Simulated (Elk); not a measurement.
Elk 10.2.4, DFT, PBE, spin-polarised, all-electron FP-LAPW, Elk's shipped species files: bcc Fe, 2 atoms, spin-polarised from a ferromagnetic start. Basis and mesh were picked for this test and aren't claimed converged.

| Property | Result |
|---|---|
| cell | 2.87, 2.87, 2.87 Å; 90, 90, 90° |
| task | ground state |
| xctype | 20 |
| spinpol | true |
| reducebf | 0.5 |
| swidth | 0.004 Hartree |
| k mesh (ngridk) | 14×14×14 |
| maxscl | 100 |
| mixtype | 3 (default) |
| mixsdb | 5 (default) |
| broydpm | [0.4, 0.15] (default) |
| rgkmax | 7 (default) |
| empty states an atom (nempty) | 4 (default) |
| epspot (Hartree) | 1e-06 (default) |
| epsengy (Hartree) | 0.0001 (default) |
| k-points after symmetry (for each spin) | 120 |
| largest matrix size | 124 |
| valence states | 48 |

It runs on a single node (AMD EPYC (Zen 5), 96 cores on 1 socket, no SMT, 12 L3 cache groups; 94 cores' worth of CPU time may be used).

Times are wall-clock medians of two to five runs, from launch to exit, with nothing else on the machine. Processes are pinned to neighbouring cores unless said otherwise. The times hold for this build (conda-forge: no MPI, OpenMP (GNU), OpenBLAS with its own threads, FFTW). Scratch files lie in a memory file system.

Started as
```bash
OMP_NUM_THREADS=32 OPENBLAS_NUM_THREADS=1 elk
```
(32 threads, 1 BLAS thread, nempty = 4 (default)) it takes 6.1 s and 19 self-consistent loops.

Question: Estimate the wall time with nempty = 1.

Answer: About 5.1 s (3 runs within 1 %): 1.2× as fast. self-consistent loops go from 19 to 17. Change in the result: energy 120 meV/atom, site moment sizes 0.35 μB (down from 2.22 to 1.87 μB). With nempty = 1 Elk warns that there are not enough empty states: these shifts are artefacts of too few states, so the faster run's result is not usable.
